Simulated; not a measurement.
**GaNi3 under a change: uniaxial strain ε_yy = +0.85 %**

The reference is GaNi₃ in the Cu3Au type structure (space group Pm-3m, No. 221; a = 3.529 Å; non-magnetic; relaxed with 0.1 eV smearing). Axes: x, y, z lie along the cube axes.

The change: uniaxial strain ε_yy = +0.85 %, all other strain components held at zero, atoms relaxed at fixed cell.

Calculations: PBEsol (plane waves to 420 eV, PAW, no spin-orbit coupling). Settings: 16×16×16 k-points, 0.1 eV Fermi–Dirac smearing.

The volume per atom increases by 0.09 Å³ to 11.08 Å³ and the space group becomes P4/mmm (No. 123) (base: Pm-3m (No. 221)). The shortest interatomic distance remains 2.496 Å and the energy grows by 0.7 meV/atom. The band gap remains zero and the magnetic state is still non-magnetic. The stress (xx, yy, zz, yz, xz, xy; compression positive) is (-1.5, -2.2, -1.5, 0.0, 0.0, 0.0) GPa.

Cost of the whole job for the changed cell (relaxation, final SCF and bands): about 5 core-minutes (a rough figure).

The non-magnetic state holds for these settings only: with 0.05 eV smearing and 13×13×13 k-points, the unstrained crystal comes out ferromagnetic in PBEsol, with 0.74 μB per cell. No phonon test of stability was made. Seeded moments were not kept for uniaxial strain ε_yy = +0.85 % and base.

The program is a quantum-chemistry and plane-wave code.
